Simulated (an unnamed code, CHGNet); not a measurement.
## PbI₂ (R-3m, No. 166, 6 atoms in the primitive cell; start mp-569595): lattice constant a of the hexagonal cell by level of theory

No measured value is used here.

```csv
level (code),value (Å)
CHGNet-r²SCAN,4.599
LDA (unnamed code),4.467
PBE (unnamed code),4.674
PBE-D3(BJ) (unnamed code),…
r²SCAN+rVV10 (unnamed code),4.560
```

Problem. Fill in the missing entries.

Solution. 
- PBE-D3(BJ) (unnamed code), value (Å): 4.555

Density-functional levels without +SOC have no spin–orbit coupling. At every level the cell has the start's R-3m symmetry, so it can be a saddle point above a distorted one. Cutoffs differ between the levels. The unnamed code's density-functional and Hartree–Fock values are scalar-relativistic unless marked +SOC, with PAW data made under PBE.

Machine-learned potentials (CHGNet-r²SCAN) are trained on DFT data: a solid inside that data is no test of them.

A start named mp-… is a Materials Project structure, which need not be a measured phase.
